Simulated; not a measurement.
Functionals compared on the (101) surface of rutile GeO2 in its 1x1 cell (cut with top plane 2 O, bottom plane 2 O), outermost plane spacing 0.75 Å in the ideal cut (in the relaxation 4 Ge–O bonds broke), in the program (plane waves, PAW). The structure was relaxed with PBE; the other rows are single points on it, each with its references at the same level. Cutoff 420 eV (500 eV for r2SCAN). Ionisation potential less electron affinity is the bulk band gap; PBE's edges come from a band calculation, the others move with the bulk's levels on the slab's mesh. HSE06 used the coarser mesh 4x3x1.

Model: 30-atom slab, Ge10O20, 11.3 Å thick at the start, 6x5x1 mesh, Fermi-Dirac 0.025 eV, dipole correction, all atoms relaxed; symmetry of the start imposed; no spin, no spin-orbit, no U. These notes are the PBE run's.

```
functional  surface energy (J/m²)  ionisation potential (eV)  electron affinity (eV)          rough cost of the single point
----------  ---------------------  -------------------------  ----------------------  --------------------------------------
PBE                          1.26                       7.17                    5.94                                       –
LDA                           ___                        ___                     ___           very roughly 2.7 core-minutes
PBEsol                       1.53                       7.19                    6.02         around 2.8 core-minutes (rough)
RPBE                         0.99                       7.04                    5.74           very roughly 2.7 core-minutes
r2SCAN                       1.64                       7.61                    5.71             very roughly 4 core-minutes
HSE06                        1.45                       8.52                    5.42  about 30 core-minutes (a rough figure)
```

Complete the blanks.


- LDA, surface energy (J/m²): 1.80
- LDA, ionisation potential (eV): 7.48
- LDA, electron affinity (eV): 6.36

The program is an electronic-structure code.
